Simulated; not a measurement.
Base system: SnTe in the rock salt structure (space group Fm-3m, No. 225).

```yaml
crystal:
  lattice:
    - [0.00000, 3.20458, 3.20458]
    - [3.20458, 0.00000, 3.20458]
    - [3.20458, 3.20458, 0.00000]
  atoms:
    - { symbol: Te, position: [0.00000, 0.00000, 0.00000] }
    - { symbol: Sn, position: [0.50000, 0.50000, 0.50000] }
```

The other end (x = 1) is CdTe in the rock salt structure (space group Fm-3m, No. 225; a model cell): 28.73 Å³/atom, gap zero; this end may not be an ambient phase.

Computed with an electronic-structure code, PBE, PAW, cutoff 420 eV, no SOC.

Before the change:

```
Property            Value
---------------  --------
Volume per atom  32.91 Å³
```

Modification: Cd replaces 75.0 % of the Sn, ordered in a cell of 8 atoms (starting symmetry R-3m) and fully relaxed.

Starting cell:

```yaml
crystal:
  lattice:
    - [-3.09933, 0.00000, -3.09933]
    - [-3.09933, 3.09933, 0.00000]
    - [6.19866, 9.29800, -9.29800]
  atoms:
    - { symbol: Te, position: [0.00000, 0.00000, 0.00000] }
    - { symbol: Te, position: [0.25000, 0.25000, 0.25000] }
    - { symbol: Te, position: [0.50000, 0.50000, 0.50000] }
    - { symbol: Te, position: [0.75000, 0.75000, 0.75000] }
    - { symbol: Cd, position: [0.62500, 0.62500, 0.12500] }
    - { symbol: Sn, position: [0.87500, 0.87500, 0.37500] }
    - { symbol: Cd, position: [0.12500, 0.12500, 0.62500] }
    - { symbol: Cd, position: [0.37500, 0.37500, 0.87500] }
```

Question: What does the calculation give for the volume per atom after the change?

Answer: The volume per atom falls by 3.33 Å³ (32.91 Å³ → 29.58 Å³).

These are small ordered cells, not random alloys; other orderings at the same x differ. Spin-orbit coupling, missing from the scalar runs, can matter with Te. No phonon test of stability was made. All final runs are without spin polarisation. This is not the structure that CdTe has at room temperature and ambient pressure. A zero or small gap of SnTe can be the functional's error rather than a property of the material.
